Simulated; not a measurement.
Evanescent states of MoSe2 (P6_3/mmc, 6 atoms a cell, 20.0 Å³ an atom, 3 GPa at this level) along the normal of (100)

Method: r2SCAN (plane waves, PAW).

The gap is the functional's own. No spin-orbit coupling. Mid-gap values are those at the computed energy nearest the middle.

Energies count from the valence-band top; κ is the least over a 10×4 mesh across the current.

```
E (eV)  κ (1/Å)  where
------  -------  -----
0.03      0.080      Γ
0.09      0.140      Γ
0.15      0.182      Γ
0.21          …  off Γ
0.27          …  off Γ
0.33          …  off Γ
0.39          …  off Γ
0.45          …  off Γ
0.51          …  off Γ
0.57          …  off Γ
0.63          …  off Γ
0.69          …  off Γ
0.75      0.153  off Γ
0.81      0.127  off Γ
0.87      0.090  off Γ
```

Task: What belongs in the gaps?

Result: 
- 0.21, κ (1/Å): 0.200
- 0.27, κ (1/Å): 0.202
- 0.33, κ (1/Å): 0.204
- 0.39, κ (1/Å): 0.204
- 0.45, κ (1/Å): 0.203
- 0.51, κ (1/Å): 0.201
- 0.57, κ (1/Å): 0.199
- 0.63, κ (1/Å): 0.190
- 0.69, κ (1/Å): 0.173
